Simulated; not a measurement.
**Cohesive energy of L1₀ (CuAu-type) FePd at several levels of theory**

No measured value is used here.

```json
[
 {"level (code)": "LDA", "value (eV/atom)": "5.74", "cell (Å³/atom)": "12.75"},
 {"level (code)": "PBE", "value (eV/atom)": "4.37", "cell (Å³/atom)": "13.86"},
 {"level (code)": "rVV10", "value (eV/atom)": "4.61", "cell (Å³/atom)": "14.09"},
 {"level (code)": "r²SCAN+rVV10", "value (eV/atom)": "4.80", "cell (Å³/atom)": "13.53"},
 {"level (code)": "HSE06", "value (eV/atom)": "3.52", "cell (Å³/atom)": "14.15"}
]
```

Free atoms are spin-polarised, in the lowest state found; at levels without +SOC their spin–orbit coupling is left out. Spin-polarised runs: LDA (parallel moments), PBE (parallel moments), rVV10 (parallel moments), r²SCAN+rVV10 (parallel moments), HSE06 (parallel moments). HSE06: the free atom's electronic state is in doubt. Each level is taken at its own relaxed cell. Cutoffs and k meshes differ between the levels. The program's density-functional and Hartree–Fock values are scalar-relativistic unless marked +SOC, with PAW data made under PBE.

The program is a first-principles code.
